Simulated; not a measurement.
Abridged output:

```
Relaxation: its limit of steps is 50 (relax.max_steps)
Pseudopotential: O, paw, valence charge 6
Pseudopotential: Si, paw, valence charge 4
Pseudopotential: Zr, paw, valence charge 12
Crystal: 12 atoms, lattice volume = 132.386 Å³
Basis set: ecut = 420 eV, 2553 PW (Γ), exchange–correlation on 80×80×80 points (8 copies of the dense FFT grid, shifted against one another)
Bands: 52, of which v1, the nominal top of the filled ones, is band 40 counted from 1 (39 counted from 0)
Symmetry: 8 space group operations
k-points: 46 of 216
Functional: x = pbesol(κ = 0.804, μ = 0.12345679012345678), c = pbesol(β = 0.046)
SCF iter   1: F=—  HF=-14005.268724 eV  |F-HF|=—  |Δ(HF+E_count)|=         —  Δρ=1.65e-2  dr2=2.95e-1  ethr=1.77e-3  ⟨swp⟩=6.6  Hψ=10055  notcnv=0  defer=7
SCF iter   2: F=—  HF=-14005.191739 eV  |F-HF|=—  |Δ(HF+E_count)|=   7.70e-2  Δρ=3.09e-3  dr2=6.27e-3  ethr=3.69e-4  ⟨swp⟩=2.0  Hψ=4193  notcnv=0  defer=224
SCF 1 converged in 9 iterations: F = -14005.191768 eV  dr2 = 1.25e-10
relax step   1: F+E_penalty+E_count = -14005.19176777 eV  Δ(F+E_penalty+E_count) = +0.000e0 eV  max|allowed force component| = 3.976e-1 eV/Å  Δτ_max = 0.0000 Å  (9 SCF iters, accepted)
Crystal: 12 atoms, lattice volume = 132.386 Å³
SCF iter   1: F=—  HF=-14005.194826 eV  |F-HF|=—  |Δ(HF+E_count)|=         —  Δρ=7.32e-4  dr2=4.03e-4  ethr=5.18e-7  ⟨swp⟩=2.6  Hψ=7102  notcnv=0  defer=224
SCF iter   2: F=—  HF=-14005.194744 eV  |F-HF|=—  |Δ(HF+E_count)|=   8.17e-5  Δρ=3.36e-4  dr2=7.40e-5  ethr=5.03e-7  ⟨swp⟩=2.0  Hψ=3293  notcnv=0  defer=224
SCF 2 converged in 7 iterations: F = -14005.194751 eV  dr2 = 5.99e-10
relax step   2: F+E_penalty+E_count = -14005.19475075 eV  Δ(F+E_penalty+E_count) = -2.983e-3 eV  max|allowed force component| = 2.629e-1 eV/Å  Δτ_max = 0.0046 Å  (7 SCF iters, accepted)
Crystal: 12 atoms, lattice volume = 132.386 Å³
SCF iter   1: F=—  HF=-14005.196856 eV  |F-HF|=—  |Δ(HF+E_count)|=         —  Δρ=7.73e-4  dr2=6.87e-4  ethr=3.25e-6  ⟨swp⟩=2.0  Hψ=4906  notcnv=0  defer=231
SCF iter   2: F=—  HF=-14005.196665 eV  |F-HF|=—  |Δ(HF+E_count)|=   1.92e-4  Δρ=3.40e-4  dr2=1.40e-4  ethr=8.58e-7  ⟨swp⟩=2.3  Hψ=3816  notcnv=0  defer=232
SCF 3 converged in 7 iterations: F = -14005.196634 eV  dr2 = 6.01e-10
relax step   3: F+E_penalty+E_count = -14005.19663369 eV  Δ(F+E_penalty+E_count) = -1.883e-3 eV  max|allowed force component| = 4.822e-2 eV/Å  Δτ_max = 0.0040 Å  (7 SCF iters, accepted)
[...]
  atom   7  O     -0.00026725     0.00000000     0.00155262
  atom   8  O     -0.00026725    -0.00000000    -0.00155262
  atom   9  Si     0.00000000     0.00000000     0.00037748
  atom  10  Si    -0.00000000    -0.00000000    -0.00037748
  atom  11  Zr     0.00000000     0.00000000    -0.00333295
  atom  12  Zr    -0.00000000    -0.00000000     0.00333295
--- Stress (GPa, compression-positive) ---
       -4.565969       0.000000       0.000000
        0.000000      -0.746802      -0.000000
        0.000000      -0.000000      -1.719643
  P = ⅓ Tr σ = -2.3441 GPa (-23.441 kbar)
--- Relaxed structure (5 steps of the walk, 5 accepted, 0 SCFs on fresh bases) ---
  atoms:
    - { symbol: O, position: [0.13479650712323504, 0.31880311611457807, 0.815993391008657] }
    - { symbol: O, position: [0.6152034928767651, 0.9311968838854221, 0.684006608991343] }
    - { symbol: O, position: [0.247190274894079, 0.9311968838854221, 0.3159933910086571] }
    - { symbol: O, position: [0.5028097251059211, 0.31880311611457807, 0.18400660899134302] }
    - { symbol: O, position: [0.6815902336145528, 0.865081053776854, 0.1834908201623011] }
    - { symbol: O, position: [0.06840976638544718, 0.7519005865477483, 0.6834908201623011] }
    - { symbol: O, position: [0.06840976638544716, 0.38491894622314604, 0.31650917983769894] }
    - { symbol: O, position: [0.681590233614553, 0.4980994134522517, 0.816509179837699] }
    - { symbol: Si, position: [0.5013549871946897, 0.5013549871946897, -2.3638374270969892e-20] }
    - { symbol: Si, position: [0.24864501280531037, 0.7486450128053104, 0.5] }
    - { symbol: Zr, position: [0.7494543108443465, 0.24945431084434636, 0.5000000000000001] }
    - { symbol: Zr, position: [0.0005456891556536182, 0.0005456891556536121, -2.3638374270969995e-20] }
```

Question: What was computed, and what are the main results?

Answer: ZrSiO4, 12 atoms in the cell, with PBEsol (PAW, spin-orbit coupling left out). The last SCF converged to F = -14005.196856 eV, or -1167.0997 eV per atom, at a pressure of -2.34 GPa. The total energy compares only with runs of the same code, potentials and settings.

The cells carry an imposed strain or load. Whether these cells are dynamically stable was not tested. The cell was made from ZrSiO₄ (space group I4_1/amd, No. 141) by this change: uniaxial strain ε_xx = +1.20 %.

Keys are those of the program.
